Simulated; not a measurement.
MgO under load (space group R-3m), PBEsol, rigid bands. Condition of this run: uniaxial stress along [111] of 1 GPa (compression positive) (the target of the relaxation). Band gap 4.62 eV, N_c = 5.45e18 cm⁻³ and N_v = 1.71e20 cm⁻³ at 300 K, conductivity masses of 0.352 mₑ (electrons) and 2.21 mₑ (holes). Take k_BT = 0.02585 eV.

Question: A film of it is 8 nm thick. Estimate the confinement energies in an infinite well.

Answer: ħ²π²/(2m t²) = 0.376 eV·nm²/(m/mₑ × t²) gives 16.7 meV for electrons and 2.66 meV for holes, so the gap would widen to about 4.64 eV. Finite barriers and nonparabolic bands lower this, and with several valleys or bands the heaviest mass along the normal sets the lowest level, not this average.

Question: Find the intrinsic carrier density and the intrinsic Fermi level.

Answer: n_i = √(N_c N_v) exp(−E_g/2k_BT) = 3.05e19 × exp(−89.35) = 4.8e-20 cm⁻³. The level lies (k_BT/2) ln(N_v/N_c) = 45 meV from mid-gap (positive towards the conduction band). Each 0.1 eV added to the gap lowers n_i by a factor of 6.9.

Question: What thermal injection velocity √(2k_BT/πm) limits a ballistic channel?

Answer: 9.07e6 cm/s for electrons and 3.62e6 cm/s for holes, a ratio of √(m_h/m_e) = 2.51, for dilute carriers.

Rigid bands with the computed gap; masses take one relaxation time for all states. Spin-orbit coupling is left out.
